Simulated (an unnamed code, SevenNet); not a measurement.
For Na3Bi (P6₃/mmc, No. 194), the machine-learned potential SevenNet-0 (trained on PBE and PBE+U data) gives:

```
Property                        Value
---------------------  --------------
lattice constant a            5.484 Å
lattice parameter c           9.794 Å
enthalpy of formation  -0.381 eV/atom
```

Task: What does PBEsol (unnamed code, PAW) give for the same quantities?

Result: 
- lattice constant a: 5.412 Å (falls by 1.3 %)
- lattice parameter c: 9.633 Å (shrinks by 1.6 %)
- formation enthalpy: -0.388 eV/atom (moves by -0.007 eV/atom)

Changes are worked out from the printed values.

Unless a cell is named, each level is at its own relaxed cell (SevenNet-0 31.88, PBEsol 30.54 Å³/atom).

Levels without +SOC leave out spin–orbit coupling, which shifts energies and cells of such heavy elements.

The unnamed code's density-functional and Hartree–Fock values are scalar-relativistic unless marked +SOC, with PAW data made under PBE.
